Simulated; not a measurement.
## Cubic perovskite BaZrO₃

Computed with rVV10 (plane waves, PAW).

Settings: plane-wave cutoff 520 eV, 8×8×8 k mesh, Fermi–Dirac smearing 0.01 eV, scalar-relativistic PAW data made under PBE.

Cell: relaxed at this level.

volume per atom: 15.23 Å³/atom
bulk modulus: 153 GPa
lattice constant a: 4.239 Å
band gap: 3.18 eV
smallest direct gap on the k points sampled: 3.41 eV
pressure derivative B′ of the bulk modulus: 4.4

Measured, for comparison: band gap 5.3 eV (temperature not stated, not corrected to a static lattice, first of three measured values (5.3, 4.86, 4.8), our sources range from 4.86 to 5.30; as tabulated in Lindman et al. (2015), arXiv:1503.06612); equilibrium volume per atom 14.72 Å³/atom, lattice constant a 4.191 Å (temperature not stated, not corrected to a static lattice; as tabulated in Evaestov et al. (2010), arXiv:1010.1170); bulk modulus 189 GPa (temperature not stated, not corrected to a static lattice; as tabulated in Sepliarsky et al. (2023), arXiv:2212.03924). Computed (rounded) less measured: equilibrium volume per atom +3.5 %, bulk modulus -19 %, lattice constant a +1.1 %.

Spin–orbit coupling is not included.

Static lattice: no zero-point or thermal effects.

Cost on a shared machine: very roughly 90 core-seconds.
